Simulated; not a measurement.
A periodic model of liquid or glassy (it is in mid-quench) B₃₀C₃₀: The frame is taken from the quench, at a set temperature of 2320 K (mean kinetic temperature of the ramp that ends there 2946 K), run with the CHGNet potential and a short-range wall. The volume is set by the preparation, not predicted. It is a model cell: composition and starting density were chosen by hand, and all elements were melted together. Levels lie close to the Fermi energy in this frame, and no moments were tried. The stretch lasted under a few ps.

```xyz
60
Lattice="8.0247 0.0000 0.0000 0.0000 8.0247 0.0000 0.0000 0.0000 8.0247" Properties=species:S:1:pos:R:3 pbc="T T T"
B      0.8690     0.5828     4.4840
B      4.1311     7.5279     4.1011
B      7.9338     5.4109     0.3909
B      4.6581     3.9330     6.1846
B      1.4944     0.4736     1.3191
B      5.5430     6.1382     4.4845
B      0.9850     4.2896     4.4080
B      7.8235     1.0788     2.0387
B      3.5557     7.8478     0.3068
B      7.0310     7.8193     6.7998
B      6.0423     3.7401     4.0894
B      6.8605     7.1728     2.8173
B      7.9570     3.4904     3.2777
B      4.5062     2.7322     0.3105
B      3.7484     4.6157     0.3523
B      3.9198     3.5280     4.5403
B      1.6248     6.7890     3.8133
B      0.7608     0.0179     7.2573
B      2.2509     2.2133     1.1455
B      1.1385     4.3727     6.2286
B      4.9927     6.5008     1.3315
B      3.5280     0.9928     3.9818
B      4.2744     0.7630     6.4629
B      1.8563     4.0957     2.2993
B      0.3134     2.5316     0.3431
B      6.5325     4.4166     1.9440
B      2.7078     5.6832     8.0094
B      0.0158     2.0631     5.4367
B      5.5851     0.9425     3.8048
B      7.3926     5.0402     3.0122
C      6.3562     6.1467     1.8005
C      5.7339     7.4694     4.3005
C      2.9188     2.8188     7.7654
C      4.4679     2.3734     1.8217
C      4.5916     6.8574     7.9362
C      2.4620     3.6796     5.4157
C      1.8581     3.1931     6.7360
C      0.0833     0.5420     5.7441
C      0.8497     5.5119     3.4216
C      6.7149     4.2922     0.1287
C      7.0112     2.6717     4.3533
C      3.4047     1.7615     2.4221
C      5.4307     4.9062     5.0930
C      0.9425     3.0232     1.7155
C      7.9964     6.7282     7.7612
C      3.7182     6.0154     2.6125
C      5.5951     3.1991     2.3606
C      5.2341     4.2569     7.6769
C      2.9274     0.7643     1.3778
C      1.2565     5.7918     7.2220
C      2.7363     0.3276     6.6630
C      0.4686     2.8353     6.6288
C      2.4164     0.4496     5.2055
C      6.6851     1.8361     3.1888
C      3.0432     6.8490     3.4597
C      0.1959     0.9844     0.4677
C      4.6045     1.6914     4.7551
C      0.7097     0.0915     2.9335
C      5.4083     7.9452     7.1830
C      3.0374     5.0557     1.9815
```

The numbers are results of PBE, scalar-relativistic without spin-orbit coupling (plane waves to 420 eV, PAW), not measurements. Sampling: one k-point at (1/4, 1/4, 1/4); Fermi-Dirac width 0.1 eV; no spin polarisation. One k-point is coarse where levels lie close to the Fermi energy, as here: forces can move by some tenths of an eV/Å on a denser mesh.

Q: What static pressure (without the ions' kinetic part) does the frame have on this sampling and cutoff?

A: -5.36 GPa

Q: What forces act on the atoms?

A: 
```json
[
 {"atom": "B1", "Fx": "2.69", "Fy": "-3.06", "Fz": "0.19"},
 {"atom": "B2", "Fx": "1.57", "Fy": "-0.15", "Fz": "1.25"},
 {"atom": "B3", "Fx": "-1.69", "Fy": "0.28", "Fz": "-2.74"},
 {"atom": "B4", "Fx": "2.42", "Fy": "2.71", "Fz": "-0.61"},
 {"atom": "B5", "Fx": "-3.74", "Fy": "-0.63", "Fz": "2.06"},
 {"atom": "B6", "Fx": "-0.27", "Fy": "-0.76", "Fz": "0.81"},
 {"atom": "B7", "Fx": "2.01", "Fy": "0.46", "Fz": "0.45"},
 {"atom": "B8", "Fx": "-0.80", "Fy": "-0.69", "Fz": "1.26"},
 {"atom": "B9", "Fx": "-2.10", "Fy": "2.47", "Fz": "-1.11"},
 {"atom": "B10", "Fx": "-0.80", "Fy": "-0.11", "Fz": "0.49"},
 {"atom": "B11", "Fx": "-2.69", "Fy": "2.16", "Fz": "0.12"},
 {"atom": "B12", "Fx": "0.84", "Fy": "0.31", "Fz": "1.19"},
 {"atom": "B13", "Fx": "1.98", "Fy": "-2.58", "Fz": "-0.35"},
 {"atom": "B14", "Fx": "-2.81", "Fy": "2.35", "Fz": "-2.57"},
 {"atom": "B15", "Fx": "1.64", "Fy": "-2.84", "Fz": "0.50"},
 {"atom": "B16", "Fx": "-0.12", "Fy": "-1.32", "Fz": "4.36"},
 {"atom": "B17", "Fx": "-2.54", "Fy": "1.67", "Fz": "-2.14"},
 {"atom": "B18", "Fx": "-0.39", "Fy": "1.15", "Fz": "0.41"},
 {"atom": "B19", "Fx": "0.50", "Fy": "0.83", "Fz": "-0.78"},
 {"atom": "B20", "Fx": "-1.06", "Fy": "5.36", "Fz": "-0.85"},
 {"atom": "B21", "Fx": "-1.56", "Fy": "-1.84", "Fz": "1.47"},
 {"atom": "B22", "Fx": "-3.02", "Fy": "3.74", "Fz": "-0.54"},
 {"atom": "B23", "Fx": "1.38", "Fy": "1.00", "Fz": "-1.54"},
 {"atom": "B24", "Fx": "-0.72", "Fy": "2.77", "Fz": "-0.05"},
 {"atom": "B25", "Fx": "-1.06", "Fy": "0.31", "Fz": "-2.26"},
 {"atom": "B26", "Fx": "-2.84", "Fy": "-3.49", "Fz": "-4.34"},
 {"atom": "B27", "Fx": "-3.29", "Fy": "1.51", "Fz": "-1.95"},
 {"atom": "B28", "Fx": "-3.22", "Fy": "-0.30", "Fz": "-0.09"},
 {"atom": "B29", "Fx": "-0.23", "Fy": "-0.64", "Fz": "2.97"},
 {"atom": "B30", "Fx": "2.97", "Fy": "5.52", "Fz": "1.81"},
 {"atom": "C31", "Fx": "2.69", "Fy": "-1.30", "Fz": "2.17"},
 {"atom": "C32", "Fx": "1.84", "Fy": "3.91", "Fz": "-3.24"},
 {"atom": "C33", "Fx": "-0.82", "Fy": "0.89", "Fz": "2.37"},
 {"atom": "C34", "Fx": "4.27", "Fy": "3.85", "Fz": "-0.46"},
 {"atom": "C35", "Fx": "1.42", "Fy": "1.73", "Fz": "1.95"},
 {"atom": "C36", "Fx": "-0.01", "Fy": "0.23", "Fz": "-1.57"},
 {"atom": "C37", "Fx": "6.04", "Fy": "-4.35", "Fz": "-0.51"},
 {"atom": "C38", "Fx": "-2.58", "Fy": "-1.83", "Fz": "3.24"},
 {"atom": "C39", "Fx": "-0.71", "Fy": "-0.81", "Fz": "1.30"},
 {"atom": "C40", "Fx": "-1.30", "Fy": "1.23", "Fz": "1.47"},
 {"atom": "C41", "Fx": "4.00", "Fy": "-2.16", "Fz": "0.11"},
 {"atom": "C42", "Fx": "0.00", "Fy": "-3.90", "Fz": "0.87"},
 {"atom": "C43", "Fx": "-1.90", "Fy": "-5.82", "Fz": "-0.20"},
 {"atom": "C44", "Fx": "0.64", "Fy": "1.12", "Fz": "0.76"},
 {"atom": "C45", "Fx": "1.76", "Fy": "-0.35", "Fz": "-3.29"},
 {"atom": "C46", "Fx": "0.61", "Fy": "1.13", "Fz": "-3.69"},
 {"atom": "C47", "Fx": "-0.09", "Fy": "-1.57", "Fz": "2.67"},
 {"atom": "C48", "Fx": "1.17", "Fy": "-3.95", "Fz": "0.54"},
 {"atom": "C49", "Fx": "0.30", "Fy": "-1.14", "Fz": "-0.59"},
 {"atom": "C50", "Fx": "0.16", "Fy": "-2.49", "Fz": "1.94"},
 {"atom": "C51", "Fx": "-0.14", "Fy": "0.89", "Fz": "-3.26"},
 {"atom": "C52", "Fx": "1.21", "Fy": "2.33", "Fz": "3.25"},
 {"atom": "C53", "Fx": "-0.07", "Fy": "-0.17", "Fz": "0.32"},
 {"atom": "C54", "Fx": "-0.64", "Fy": "-0.03", "Fz": "-4.98"},
 {"atom": "C55", "Fx": "1.80", "Fy": "-1.11", "Fz": "1.17"},
 {"atom": "C56", "Fx": "0.04", "Fy": "0.70", "Fz": "0.71"},
 {"atom": "C57", "Fx": "-0.08", "Fy": "2.04", "Fz": "3.66"},
 {"atom": "C58", "Fx": "-1.58", "Fy": "-0.22", "Fz": "1.02"},
 {"atom": "C59", "Fx": "-0.66", "Fy": "-1.14", "Fz": "-1.27"},
 {"atom": "C60", "Fx": "-0.41", "Fy": "-3.92", "Fz": "-3.90"}
]
```
(forces in eV/Å)
